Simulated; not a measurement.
Start of a relaxation of TiTe2 on TiTe2 (TiTe2 octahedral (1T)):

```yaml
crystal:
  lattice:
    - [3.67763, 0.00000, 0.00000]
    - [-1.83882, 3.18492, 0.00000]
    - [0.00000, 0.00000, 27.39800]
  atoms:
    - { symbol: Te, position: [0.66667, 0.33333, 0.32849] }
    - { symbol: Ti, position: [0.00000, 0.00000, 0.38596] }
    - { symbol: Te, position: [0.33333, 0.66667, 0.44343] }
    - { symbol: Te, position: [0.33333, 0.66667, 0.55658] }
    - { symbol: Ti, position: [0.66667, 0.33333, 0.61405] }
    - { symbol: Te, position: [0.00000, 0.00000, 0.67152] }
```

Method: PBE+D3(BJ) (plane waves to 420 eV, PAW). Scalar-relativistic, without spin–orbit coupling; the runs are not spin-polarised. Its k-point mesh 15×15×1, Fermi–Dirac width 0.05 eV. A dipole correction is on.

Held fixed: the whole cell; free forces relaxed under 0.012 eV/Å.

Task: What does it relax into, and how much energy is released?

Result: The energy falls by 0.787 eV, and the end has space group P-3m1, which the start had and the run cannot lower; the largest move of an atom within the cell is 0.711 Å (Te1).

```yaml
crystal:
  lattice:
    - [3.67763, 0.00000, 0.00000]
    - [-1.83882, 3.18492, 0.00000]
    - [0.00000, 0.00000, 27.39800]
  atoms:
    - { symbol: Te, position: [0.66667, 0.33333, 0.30254] }
    - { symbol: Ti, position: [0.00000, 0.00000, 0.36712] }
    - { symbol: Te, position: [0.33333, 0.66667, 0.43102] }
    - { symbol: Te, position: [0.33333, 0.66667, 0.56899] }
    - { symbol: Ti, position: [0.66667, 0.33333, 0.63289] }
    - { symbol: Te, position: [0.00000, 0.00000, 0.69747] }
```
